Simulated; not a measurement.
## Ge on the B site (broken-bond start) in zinc-blende BAs

These are PBE, PAW (plane waves to 420 eV) values and carry that method's errors. The supercell holds 64 host sites (2×2×2 repeats of the unit cell), with a 2×2×2 shifted k-point sampling for the final energies. Sites at the start: the B site; started 0.95 Å off site, one bond broken. Charged cells carry a point-charge image correction with potential alignment at far atoms. Dielectric constants: PBE linear response of the host. Host gap at this level: 1.20 eV. A cell of this size leaves errors of a few tenths of an eV. The semilocal functional narrows the gap, so deep levels can fall outside it. Spin–orbit coupling is left out. Each state is the lowest found from its start.

| charge | moment (μB) | largest move off a lattice site (Å) | image correction with alignment (eV) |
|---|---|---|---|
| +1 | not spin-polarised | 0.25 | 0.39 |
| 0* | 1.0 | 0.27 | – |
| −1* | not spin-polarised | 0.29 | – |

* At this level the carrier isn't localised at the defect: at charge 0 electrons occupy the conduction band; at charge −1 electrons occupy the conduction band. Such a state is shallow or no state of the defect, and this cell gives it no level.

No other site or start that was run ended lower by more than 0.1 eV.

Flagged in the runs: a doubtful potential alignment.
